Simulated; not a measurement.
ZnO under load (space group P6_3mc), PBEsol with spin-orbit coupling, rigid bands. Condition of this run: biaxial stress xx = yy = 1 GPa (compression positive) (the target of the relaxation). Band gap 0.68 eV, N_c = 1.35e18 cm⁻³ and N_v = 7.81e19 cm⁻³ at 300 K, conductivity masses along y (a = (3.22, 0.00, 0.00) Å; b = (-1.61, 2.78, 0.00) Å; c = (0.00, 0.00, 5.24) Å) of 0.153 mₑ (electrons) and 1.85 mₑ (holes). Take k_BT = 0.02585 eV.

Problem. What thermal injection velocity √(2k_BT/πm) limits a ballistic channel along the direction named?

Solution. 1.38e7 cm/s for electrons and 3.96e6 cm/s for holes, a ratio of √(m_h/m_e) = 3.48, for dilute carriers.

Problem. Find the intrinsic carrier density and the intrinsic Fermi level.

Solution. n_i = √(N_c N_v) exp(−E_g/2k_BT) = 1.03e19 × exp(−13.15) = 2.0e13 cm⁻³. The level lies (k_BT/2) ln(N_v/N_c) = 52 meV from mid-gap (positive towards the conduction band). Each 0.1 eV added to the gap lowers n_i by a factor of 6.9.

Problem. What built-in voltage has an abrupt junction with N_A = 1e17 and N_D = 1e17 cm⁻³, all dopants ionised?

Solution. V_bi = E_g/e − (k_BT/e) ln(N_c N_v/(N_A N_D)) = 0.68 − 0.02585 × 9.26 = 0.44 V, for the computed gap.

PBEsol puts the gap of ZnO far below the measured one, so real ZnO has a vastly lower n_i and a much higher V_bi than found here. Rigid bands with the computed gap; masses take one relaxation time for all states.
